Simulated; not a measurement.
## Carrier doping in Be2C

Base system: Be2C (space group Fm-3m, No. 225; a = 4.328 Å).

Carriers are added at fixed cell with a uniform background; the Fermi–Dirac width is that of 300 K.

Method: Kohn–Sham DFT with the PBE functional, run with PAW and 420 eV plane waves, scalar-relativistic without spin-orbit coupling.

Notes on the quantities. Fermi level from band edge: Fermi level relative to the doped band's edge (positive inside the band; to 0.05 eV).

```json
[
 {"electron density (10^21 cm⁻³)": "1", "Fermi level from band edge (eV)": "0.50"},
 {"electron density (10^21 cm⁻³)": "1.5", "Fermi level from band edge (eV)": "0.65"},
 {"electron density (10^21 cm⁻³)": "10", "Fermi level from band edge (eV)": "?"},
 {"electron density (10^21 cm⁻³)": "20", "Fermi level from band edge (eV)": "2.70"}
]
```

Q: Fit E_F = C n^s, fitted as a line in log–log form (a parabolic band gives s = 2/3) to the rows shown and predict the withheld row.

A: Least squares on the printed values gives C = 0.51 eV, s = 0.56 (largest residual 0.01 eV); this predicts 1.84 eV, and the run gives 1.95 eV, 0.11 higher.

Carriers are added with a uniform compensating background; total energy and stress of such cells depend on the potential's zero and are not compared; many-body gap narrowing is missing at this level. Stability against distortions was not tested.
